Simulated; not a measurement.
Start of a relaxation of (AlAs)2/(InAs)18 zinc blende (001) superlattice on AlAs:

```yaml
crystal:
  lattice:
    - [4.05122, 0.00000, 0.00000]
    - [0.00000, 4.05122, 0.00000]
    - [0.00000, 0.00000, 64.30610]
  atoms:
    - { symbol: Al, position: [0.00000, 0.00000, 0.00000] }
    - { symbol: As, position: [0.50000, 0.00000, 0.02227] }
    - { symbol: Al, position: [0.50000, 0.50000, 0.04453] }
    - { symbol: As, position: [0.00000, 0.50000, 0.06680] }
    - { symbol: In, position: [0.00000, 0.00000, 0.09210] }
    - { symbol: As, position: [0.50000, 0.00000, 0.11740] }
    - { symbol: In, position: [0.50000, 0.50000, 0.14271] }
    - { symbol: As, position: [0.00000, 0.50000, 0.16801] }
    - { symbol: In, position: [0.00000, 0.00000, 0.19331] }
    - { symbol: As, position: [0.50000, 0.00000, 0.21862] }
    - { symbol: In, position: [0.50000, 0.50000, 0.24392] }
    - { symbol: As, position: [0.00000, 0.50000, 0.26923] }
    - { symbol: In, position: [0.00000, 0.00000, 0.29453] }
    - { symbol: As, position: [0.50000, 0.00000, 0.31983] }
    - { symbol: In, position: [0.50000, 0.50000, 0.34514] }
    - { symbol: As, position: [0.00000, 0.50000, 0.37044] }
    - { symbol: In, position: [0.00000, 0.00000, 0.39575] }
    - { symbol: As, position: [0.50000, 0.00000, 0.42105] }
    - { symbol: In, position: [0.50000, 0.50000, 0.44635] }
    - { symbol: As, position: [0.00000, 0.50000, 0.47166] }
    - { symbol: In, position: [0.00000, 0.00000, 0.49696] }
    - { symbol: As, position: [0.50000, 0.00000, 0.52227] }
    - { symbol: In, position: [0.50000, 0.50000, 0.54757] }
    - { symbol: As, position: [0.00000, 0.50000, 0.57287] }
    - { symbol: In, position: [0.00000, 0.00000, 0.59818] }
    - { symbol: As, position: [0.50000, 0.00000, 0.62348] }
    - { symbol: In, position: [0.50000, 0.50000, 0.64878] }
    - { symbol: As, position: [0.00000, 0.50000, 0.67409] }
    - { symbol: In, position: [0.00000, 0.00000, 0.69939] }
    - { symbol: As, position: [0.50000, 0.00000, 0.72470] }
    - { symbol: In, position: [0.50000, 0.50000, 0.75000] }
    - { symbol: As, position: [0.00000, 0.50000, 0.77530] }
    - { symbol: In, position: [0.00000, 0.00000, 0.80061] }
    - { symbol: As, position: [0.50000, 0.00000, 0.82591] }
    - { symbol: In, position: [0.50000, 0.50000, 0.85122] }
    - { symbol: As, position: [0.00000, 0.50000, 0.87652] }
    - { symbol: In, position: [0.00000, 0.00000, 0.90182] }
    - { symbol: As, position: [0.50000, 0.00000, 0.92713] }
    - { symbol: In, position: [0.50000, 0.50000, 0.95243] }
    - { symbol: As, position: [0.00000, 0.50000, 0.97773] }
```

Level of theory: PBE (plane waves to 420 eV, PAW). Spin–orbit coupling is left out. Its k-point mesh 8×8×1, Fermi–Dirac width 0.01 eV.

Held fixed: cell quantities a, b, angles; free forces relaxed under 0.02 eV/Å.

Question: What does it relax into, and how much energy is released?

Answer: The energy falls by 0.163 eV, and the end has space group P-4m2, which the start had and the run cannot lower.

```yaml
crystal:
  lattice:
    - [4.05122, 0.00000, 0.00000]
    - [0.00000, 4.05122, 0.00000]
    - [0.00000, 0.00000, 65.60522]
  atoms:
    - { symbol: Al, position: [0.00000, 0.00000, 0.00034] }
    - { symbol: As, position: [0.50000, 0.00000, 0.02227] }
    - { symbol: Al, position: [0.50000, 0.50000, 0.04419] }
    - { symbol: As, position: [0.00000, 0.50000, 0.06572] }
    - { symbol: In, position: [0.00000, 0.00000, 0.09127] }
    - { symbol: As, position: [0.50000, 0.00000, 0.11659] }
    - { symbol: In, position: [0.50000, 0.50000, 0.14193] }
    - { symbol: As, position: [0.00000, 0.50000, 0.16730] }
    - { symbol: In, position: [0.00000, 0.00000, 0.19266] }
    - { symbol: As, position: [0.50000, 0.00000, 0.21803] }
    - { symbol: In, position: [0.50000, 0.50000, 0.24339] }
    - { symbol: As, position: [0.00000, 0.50000, 0.26876] }
    - { symbol: In, position: [0.00000, 0.00000, 0.29411] }
    - { symbol: As, position: [0.50000, 0.00000, 0.31947] }
    - { symbol: In, position: [0.50000, 0.50000, 0.34482] }
    - { symbol: As, position: [0.00000, 0.50000, 0.37018] }
    - { symbol: In, position: [0.00000, 0.00000, 0.39553] }
    - { symbol: As, position: [0.50000, 0.00000, 0.42088] }
    - { symbol: In, position: [0.50000, 0.50000, 0.44623] }
    - { symbol: As, position: [0.00000, 0.50000, 0.47158] }
    - { symbol: In, position: [0.00000, 0.00000, 0.49692] }
    - { symbol: As, position: [0.50000, 0.00000, 0.52227] }
    - { symbol: In, position: [0.50000, 0.50000, 0.54761] }
    - { symbol: As, position: [0.00000, 0.50000, 0.57296] }
    - { symbol: In, position: [0.00000, 0.00000, 0.59831] }
    - { symbol: As, position: [0.50000, 0.00000, 0.62365] }
    - { symbol: In, position: [0.50000, 0.50000, 0.64900] }
    - { symbol: As, position: [0.00000, 0.50000, 0.67435] }
    - { symbol: In, position: [0.00000, 0.00000, 0.69971] }
    - { symbol: As, position: [0.50000, 0.00000, 0.72506] }
    - { symbol: In, position: [0.50000, 0.50000, 0.75042] }
    - { symbol: As, position: [0.00000, 0.50000, 0.77577] }
    - { symbol: In, position: [0.00000, 0.00000, 0.80114] }
    - { symbol: As, position: [0.50000, 0.00000, 0.82650] }
    - { symbol: In, position: [0.50000, 0.50000, 0.85187] }
    - { symbol: As, position: [0.00000, 0.50000, 0.87723] }
    - { symbol: In, position: [0.00000, 0.00000, 0.90260] }
    - { symbol: As, position: [0.50000, 0.00000, 0.92794] }
    - { symbol: In, position: [0.50000, 0.50000, 0.95326] }
    - { symbol: As, position: [0.00000, 0.50000, 0.97881] }
```
